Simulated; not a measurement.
La2NiO4 (within 0.1 Å of Cmce, No. 64, 28 atoms in the cell; start mp-21874; a measured phase of this formula has another space group) was calculated with PBEsol (plane waves, PAW).

Settings: plane-wave cutoff 520 eV, 6×6×4 k mesh (along the axes of the cell as run), Fermi–Dirac smearing 0.01 eV, spin-polarised start, scalar-relativistic PAW data made under PBE.

Cell (relaxed with PBEsol):

```
La2NiO4
1.0
    5.38211     0.00000    -0.00001
    0.00000     5.49853     0.00000
   -0.00001     0.00000    12.37405
La Ni O
8 4 16
Cartesian
  0.00938   5.43786   7.86831
  5.37272   0.06067   4.50574
  5.37271   2.68860  10.69276
  0.00939   2.80994   1.68128
  2.68166   2.80994   7.86835
  2.70043   2.68859   4.50570
  2.70043   0.06068  10.69273
  2.68167   5.43786   1.68132
 -0.00001   2.74927   6.18703
  0.00000   0.00000   0.00000
  2.69106   2.74927   0.00000
  2.69105   0.00000   6.18702
  1.34553   1.37464   6.28502
  4.03657   4.12389   6.08903
  4.03657   4.12391  -0.09800
  1.34554   1.37463   0.09799
  1.34550   4.12389  12.24028
  4.03659   1.37464   0.13377
  4.03659   1.37462   6.32079
  1.34551   4.12391   6.05325
  5.34999   0.21543  10.18864
  0.03211   5.28311   2.18540
  0.03210   2.96469   8.37243
  5.35000   2.53384   4.00162
  2.72314   2.53385  10.18863
  2.65896   2.96468   2.18541
  2.65895   5.28311   8.37244
  2.72315   0.21542   4.00161
```

Task: Predict the band gap, smallest direct gap on the k points sampled and direct gap at Γ.

Result: 
- band gap: 0.48 eV
- smallest direct gap on the k points sampled: 0.51 eV
- direct gap at Γ: 1.11 eV

Note: the magnetic order was assumed, not searched for or taken from measurement.

Spin–orbit coupling is not included.

Computed values are for the static lattice.

Cost on a shared machine: roughly 22 core-minutes.

A start named mp-… is a Materials Project structure, which need not be a measured phase.
